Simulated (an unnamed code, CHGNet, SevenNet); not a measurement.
Rutile OsO2, equilibrium volume per atom

Reference value: 10.75 Å³/atom (measured, temperature not stated, no zero-point or thermal correction, from a published cell, temperature and pressure not stated; as tabulated in doi:10.1107/S0567740871005466).

| level (code) | value (Å³/atom) | difference (%) |
|---|---|---|
| CHGNet 0.3.0 (CHGNet) | 10.98 | +2.1 |
| SevenNet-0 (SevenNet) | 11.02 | +2.5 |
| SevenNet-l3i5 (SevenNet) | 10.97 | +2.0 |
| LDA (unnamed code) | 10.30 | -4.2 |
| PBEsol (unnamed code) | 10.52 | -2.1 |

The reference's temperature isn't stated, so close values are not ranked against it. Off by more than 3.8 % (a bound picked here): LDA (-4.2 %).

The measured value isn't corrected to a static lattice, so vibrations enter the comparison. A static lattice is as a rule a little smaller than the measured one.  Density-functional levels without +SOC have no spin–orbit coupling. LDA, PBEsol: the run has no spin polarisation, so it can have missed a magnetic state. The unnamed code's density-functional and Hartree–Fock values are scalar-relativistic unless marked +SOC, with PAW data made under PBE.

Machine-learned potentials (CHGNet 0.3.0, SevenNet-0, SevenNet-l3i5) are trained on DFT data, which may include these solids.

Differences are worked out from the printed values.

The unnamed code is a first-principles code.
